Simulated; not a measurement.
Alloy series in BAs

Take BAs in the zinc blende structure (space group F-43m, No. 216; a = 4.768 Å) as the base.

The other end (x = 1) is LiAs in the zinc blende structure (space group F-43m, No. 216; a hypothetical phase, not in the database extracts checked): 22.17 Å³/atom, gap zero; this end may not be an ambient phase.

Li replaces a fraction x of B; each row is one arrangement (x, atoms in the cell, starting space group or random), fully relaxed.

All numbers come from PBEsol (plane waves to 420 eV, PAW, no SOC), earlier PAW set.

Notes on the quantities. mixing energy: to 0.01 eV only: unlike meshes or grids; against an end that may be hypothetical.

```
variant                        mixing energy  shortest interatomic distance
-----------------------------  -------------  -----------------------------
base                                       –                        2.064 Å
x(Li) = 0.25, 8 atoms, P-43m   +0.11 eV/atom                        2.095 Å
x(Li) = 0.25, 8 atoms, I-42m   +0.04 eV/atom                        2.066 Å
x(Li) = 0.333, 6 atoms, I-4m2  -0.25 eV/atom                        2.030 Å
x(Li) = 0.333, 6 atoms, P3m1   -0.19 eV/atom                        2.016 Å
x(Li) = 0.5, 4 atoms, P-4m2    -0.35 eV/atom                        2.028 Å
x(Li) = 0.5, 4 atoms, R3m                  …                              …
```

Question: What belongs in the blanks?

Answer: 
- x(Li) = 0.5, 4 atoms, R3m, mixing energy: -0.29 eV/atom
- x(Li) = 0.5, 4 atoms, R3m, shortest interatomic distance: 2.020 Å

Each cell is one ordered arrangement of few atoms, which overstates ordering effects compared with a random alloy. Stability against distortions was not tested. All final runs are without spin polarisation. Under x(Li) = 0.333, 6 atoms, I-4m2, x(Li) = 0.333, 6 atoms, P3m1, x(Li) = 0.5, 4 atoms, P-4m2 and x(Li) = 0.5, 4 atoms, R3m the cell changed shape so far that it is another structure.

The program is a quantum-chemistry and plane-wave code.
